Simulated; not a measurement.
One base run on BN (P6_3mc, 12 atoms in the cell) and variants with one or two settings moved

```
CELL_PARAMETERS angstrom
      2.62538     0.00000     0.00000
     -1.31269     2.27365     0.00000
      0.00000     0.00000    12.88265
ATOMIC_POSITIONS crystal
  B  0.00000 0.00000 0.00000
  B  0.00000 0.00000 0.50000
  B  0.66667 0.33333 0.83325
  B  0.33333 0.66667 0.33325
  B  0.66667 0.33333 0.16650
  B  0.33333 0.66667 0.66650
  N  0.00000 0.00000 0.87460
  N  0.00000 0.00000 0.37460
  N  0.66667 0.33333 0.70785
  N  0.33333 0.66667 0.20785
  N  0.66667 0.33333 0.04150
  N  0.33333 0.66667 0.54150
```

Base run A: the program with PBE, PAW files, self-consistent single point.

Its settings: basis.ecutwfc = 420 eV; kpoints.mp_grid.grid = 7 7 2; hamiltonian.xc = pbe; hamiltonian.pseudopotentials = {kind: paw} (the program's default PAW files); scf.occupations.method = fermi_dirac; scf.occupations.width = 0.1 eV.

The starting cell was generated: these elements placed on a structure prototype, without a prior relaxation; it need not be a known phase or ordering of this composition. Its lattice was rescaled by a random factor within 2.5 % of one. In the base run, with a pressure of about -24 GPa the cell is away from its equilibrium volume at this level. The program's pressure includes its estimate of the finite-basis (Pulay) stress. A gap is left out here, as mesh or smearing make it unsure.

ΔF is the free energy per atom less that of run A. 

Runs D sample the zone with one or two k-points, far too few for so small a cell.

Run A gave: pressure (GPa) -23.77; largest force (eV/Å) 0.196; k-points 16; valence electrons 48.

Runs:
- B: scf.occupations.width: 0.1 eV → 0.8 eV
- C: 1 x 1 x 2 supercell, mesh divided to match; kpoints.mp_grid.grid: 7 7 2 → 7 7 1
- D: kpoints.mp_grid.grid: 7 7 2 → 1 1 1
- E: crystal.symmetry.detect: default → false
- F: scf.mixing.algorithm: default (the program chose MSR1) → msr1; scf.mixing.ndim: default → 1
- G: scf.mixing.preconditioner: default (the program chose none) → ldos
- H: scf.mixing.algorithm: default (the program chose MSR1) → broyden; scf.mixing.beta: default → 0.02

Problem. What does run B change against A?

Solution. The free energy falls by 6.3 meV/atom, the pressure goes from -23.77 to -23.30 GPa and the largest force goes from 0.196 to 0.212 eV/Å.

```csv
run,ΔF (meV/atom),pressure (GPa),largest force (eV/Å),k-points,valence electrons
A,0.00,-23.77,0.196,16,48
B,-6.3,-23.30,0.212,16,48
C,0.00,-23.77,0.196,8,96
D,5465.0,76.20,2.218,1,48
E,0.00,-23.77,0.196,50,48
F,0.00,-23.77,0.196,16,48
G,0.00,-23.77,0.196,16,48
H,0.00,-23.77,0.196,16,48
```

Keys are those of the program.
